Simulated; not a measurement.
ZrN, point defects

Consider an 8-atom supercell of ZrN in the rock salt structure (space group Fm-3m, No. 225) at its relaxed geometry.

```
CELL_PARAMETERS angstrom
     -4.58649     0.00000     0.00000
      0.00000     0.00000     4.58649
      0.00000     4.58649     0.00000
ATOMIC_POSITIONS crystal
  N  0.00000 0.00000 0.00000
  N  0.50000 0.00000 0.50000
  N  0.50000 0.50000 0.00000
  N  0.00000 0.50000 0.50000
  Zr 0.50000 0.50000 0.50000
  Zr 0.00000 0.50000 0.00000
  Zr 0.00000 0.00000 0.50000
  Zr 0.50000 0.00000 0.00000
```

One neutral defect a cell, atoms relaxed at fixed cell.

All numbers come from r2SCAN, scalar-relativistic without spin-orbit coupling, earlier PAW set.

| case | largest displacement of a host atom from its site in the perfect cell | pressure |
|---|---|---|
| perfect supercell | – | 0.0 GPa |
| N vacancy | 0.00 Å | 0.0 GPa |
| Li interstitial (started 1.79 Å from the nearest host atom) | 0.20 Å | 19.0 GPa |
| Zr interstitial (started 1.79 Å from the nearest host atom) | 0.34 Å | 82.2 GPa |
| N interstitial (started 1.99 Å from the nearest host atom), symmetric start | 0.26 Å | 33.6 GPa |
| H interstitial (started 1.99 Å from the nearest host atom) | 0.14 Å | 7.3 GPa |

The cell is small, so the values are those of an ordered compound at a high defect concentration; dilute-limit values will differ. Defects with a symmetric start kept the site's symmetry and may sit on a saddle; the others started slightly shaken. All final runs are without spin polarisation. An odd electron count without spin: Zr4N3, ZrN, LiZr4N4, Zr4N5 and Zr4HN4.
